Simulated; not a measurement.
N vacancy + 1 H in metastable zinc-blende AlN (start: the N site; 1 H on the vacancy's neighbours; 64-site cell, 2×2×2 shifted sampling). Computed with PBE, PAW (plane waves to 420 eV). Total energies of the localised charge states, counted from that of charge +2, and their image corrections (point charge with alignment); the host's valence-band maximum lies at 6.722 eV on the cells' energy zero and its gap is 3.31 eV.

```csv
charge,moment (μB),E − E(first) (eV),correction (eV)
+2,not spin-polarised,0.000,0.742
+1,1.0,9.849,0.149
0,not spin-polarised,18.726,0.000
```

Q: Derive the transition levels above the valence-band maximum and say which of them are thermodynamic.

A: A level is the Fermi energy at which two charges have equal formation energy: ε(q/q′) = [E(q′) + corr(q′) − E(q) − corr(q)] / (q − q′) − E_VBM.
ε(+2/+1) = [(9.849 + 0.149) − (0.000 + 0.742)] / 1 − 6.722 = 2.53 eV
ε(+1/0) = [(18.726 + 0.000) − (9.849 + 0.149)] / 1 − 6.722 = 2.01 eV
Charge +1 lies above the lower envelope where its neighbours cross, so the level that counts is ε(+2/0) = [(18.726 + 0.000) − (0.000 + 0.742)] / 2 − 6.722 = 2.27 eV.
Thermodynamic levels at least 0.1 eV inside the gap: (+2/0) at 2.27 eV. They hold to tenths of an eV in this cell. Only the charges listed were compared. At charge −1 the carrier sat in host band states, shallow at most. The geometries come from one start. Flagged in the runs: a strain field that reaches the edge of the cell.
